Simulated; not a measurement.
Start of a relaxation of zinc-blende BP (1 1 1) on wurtzite GaN (0 0 1) (film strained to the substrate, faces as cut), prepared with a machine-learned potential:

```yaml
crystal:
  lattice:
    - [3.21848, 0.00000, -0.00934]
    - [1.60924, 2.78728, 0.03533]
    - [0.30706, 1.15649, 29.45327]
  atoms:
    - { symbol: Ga, position: [0.52618, 0.80854, 0.01722] }
    - { symbol: Ga, position: [0.25826, 0.39238, 0.10859] }
    - { symbol: N, position: [0.58194, 0.74274, 0.08685] }
    - { symbol: N, position: [0.29021, 0.33939, 0.17516] }
    - { symbol: Ga, position: [0.63005, 0.65869, 0.19724] }
    - { symbol: Ga, position: [0.32226, 0.27091, 0.28556] }
    - { symbol: N, position: [0.65030, 0.61698, 0.26352] }
    - { symbol: N, position: [0.33400, 0.23652, 0.35206] }
    - { symbol: Ga, position: [0.67133, 0.55805, 0.37387] }
    - { symbol: Ga, position: [0.34623, 0.18510, 0.46187] }
    - { symbol: N, position: [0.67656, 0.52942, 0.44031] }
    - { symbol: N, position: [0.34321, 0.15664, 0.52736] }
    - { symbol: B, position: [0.21533, 0.89936, 0.62194] }
    - { symbol: B, position: [0.88830, 0.50406, 0.71326] }
    - { symbol: B, position: [0.58504, 0.09991, 0.80148] }
    - { symbol: B, position: [0.27842, 0.70581, 0.88895] }
    - { symbol: B, position: [0.98732, 0.30858, 0.97588] }
    - { symbol: P, position: [0.13282, 0.85170, 0.55733] }
    - { symbol: P, position: [0.88211, 0.54963, 0.64462] }
    - { symbol: P, position: [0.55991, 0.15720, 0.73500] }
    - { symbol: P, position: [0.25743, 0.75295, 0.82355] }
    - { symbol: P, position: [0.95583, 0.35494, 0.91306] }
```

The numbers are results of PBE (plane waves to 420 eV, PAW), not measurements. No spin–orbit coupling; the runs are not spin-polarised. Its k-point mesh 8×8×1, Fermi–Dirac width 0.05 eV.

Held fixed: cell quantities a, b, gamma; free forces relaxed under 0.04 eV/Å.

Q: What does it relax into, and how much energy is released?

A: The energy falls by 1.113 eV, and the end has space group P1.

```yaml
crystal:
  lattice:
    - [3.21845, 0.00011, -0.01555]
    - [1.60929, 2.78706, 0.04810]
    - [0.24900, 1.33060, 28.99877]
  atoms:
    - { symbol: Ga, position: [0.59881, 0.86895, 0.01443] }
    - { symbol: Ga, position: [0.29285, 0.47433, 0.10453] }
    - { symbol: N, position: [0.61953, 0.82246, 0.08290] }
    - { symbol: N, position: [0.31360, 0.42740, 0.17333] }
    - { symbol: Ga, position: [0.65362, 0.74592, 0.19501] }
    - { symbol: Ga, position: [0.34802, 0.35074, 0.28544] }
    - { symbol: N, position: [0.67465, 0.69897, 0.26376] }
    - { symbol: N, position: [0.36947, 0.30350, 0.35419] }
    - { symbol: Ga, position: [0.70954, 0.62193, 0.37588] }
    - { symbol: Ga, position: [0.40520, 0.22659, 0.46604] }
    - { symbol: N, position: [0.73156, 0.57461, 0.44467] }
    - { symbol: N, position: [0.42375, 0.17344, 0.53586] }
    - { symbol: B, position: [0.14225, 0.80486, 0.61957] }
    - { symbol: B, position: [0.83874, 0.41078, 0.71021] }
    - { symbol: B, position: [0.53318, 0.01495, 0.80083] }
    - { symbol: B, position: [0.22778, 0.61951, 0.89152] }
    - { symbol: B, position: [0.92173, 0.22547, 0.98059] }
    - { symbol: P, position: [0.13163, 0.86095, 0.55252] }
    - { symbol: P, position: [0.81613, 0.45615, 0.64208] }
    - { symbol: P, position: [0.51243, 0.06181, 0.73284] }
    - { symbol: P, position: [0.20688, 0.66602, 0.82356] }
    - { symbol: P, position: [0.90168, 0.27014, 0.91494] }
```
